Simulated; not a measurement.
The reference is SnS in the GeS type structure (space group Pnma, No. 62; a = 10.9125 Å, b = 3.9536 Å, c = 4.1105 Å). Axes: x, y, z lie along a, b, c of the conventional cell.

It is then changed as follows: uniaxial strain ε_yy = +0.29 %, all other strain components held at zero; the atoms relax in the strained cell.

Levels (PAW, earlier PAW set): PBEsol-D3(BJ) (420 eV, without spin-orbit coupling); r2SCAN (500 eV, no spin-orbit coupling).

The geometry is relaxed with PBEsol-D3(BJ).

| Property | Value |
|---|---|
| PBEsol-D3(BJ) band gap | 0.34 eV |
| PBEsol-D3(BJ) width of the top valence band | 2.13 eV |
| PBEsol-D3(BJ) smallest direct gap | 0.78 eV |

Q: Predict the band gap, width of the top valence band and smallest direct gap from r2SCAN.

A: The band gap increases by 0.083 eV, from 0.34 eV to 0.43 eV; the width of the top valence band rises by 0.27 eV, from 2.13 eV to 2.40 eV; the smallest direct gap increases by 0.201 eV, from 0.78 eV to 0.99 eV.

Single points use the geometry relaxed with PBEsol-D3(BJ). No phonon test of stability was made. A zero or small gap of SnS can be the functional's error rather than a property of the material.
